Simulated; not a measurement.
**InAgTe2: uniaxial strain ε_yy = −0.70 %**

The reference is InAgTe2 in the chalcopyrite structure (space group I-42d, No. 122; a = 6.5688 Å, c = 13.0031 Å). Axes: x, y, z lie along a, b, c of the conventional cell.

One thing is altered: uniaxial strain ε_yy = −0.70 %, all other strain components held at zero; the atoms relax in the strained cell.

All numbers come from PBE, no SOC. Γ-centred 7×7×7 mesh, Fermi–Dirac width 0.05 eV.

```csv
quantity,base,changed,shift
volume per atom,35.07 Å³,34.82 Å³,-0.25 Å³
space group,I-42d (No. 122),I2_12_12_1 (No. 24),–
shortest interatomic distance,2.814 Å,2.806 Å,-0.008 Å
energy relative to the base (free energy F),0 meV/atom,+0.2 meV/atom,+0.2 meV/atom
"pressure (mean of the normal stresses, compression positive)",-0.01 GPa,0.25 GPa,+0.26 GPa
band gap (uncertain: the Fermi level lies in a band; both cells),0.05 eV,0.07 eV,+0.02 eV
"stress (xx, yy, zz, yz, xz, xy; compression positive)",–,"(0.22, 0.33, 0.22, 0.00, 0.00, 0.00) GPa",–
```

Spin-orbit coupling, missing from the scalar runs, can matter with Te. Whether these cells are dynamically stable was not tested. A zero or small gap of InAgTe2 can be the functional's error rather than a property of the material.
